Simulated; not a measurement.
Take TaC in the rock salt structure (space group Fm-3m, No. 225; relaxed with 0.1 eV smearing) as the base.

```xyz
2
Lattice="0.0000 2.2314 2.2314 2.2314 0.0000 2.2314 2.2314 2.2314 0.0000" Properties=species:S:1:pos:R:3 pbc="T T T"
C      0.0000     0.0000     0.0000
Ta     2.2314     2.2314     2.2314
```

Cartesian axes are those of the cell as printed.

Computed with r2SCAN (PAW, no spin-orbit coupling), earlier PAW set.

Before the change:

The shortest interatomic distance comes out as 2.231 Å.

Modification: compressive biaxial strain of 4.02 % in the plane normal to [110], as in epitaxy on a mismatched substrate; the out-of-plane cell vector and the atoms relax.

Question: What does the calculation give for the shortest interatomic distance after the change?

Answer: The shortest interatomic distance shrinks by 0.0897 Å (2.231 Å → 2.142 Å).

Question: What happens to the in-plane stress?

Answer: The mean in-plane stress (compression positive) amounts to +32.9 GPa.

Question: What does the calculation give for the ratio −ε⊥/ε∥ after the change?

Answer: The ratio −ε⊥/ε∥ amounts to 0.69.

No phonon test of stability was made. The final runs are not spin-polarised. An odd electron count without spin: TaC.
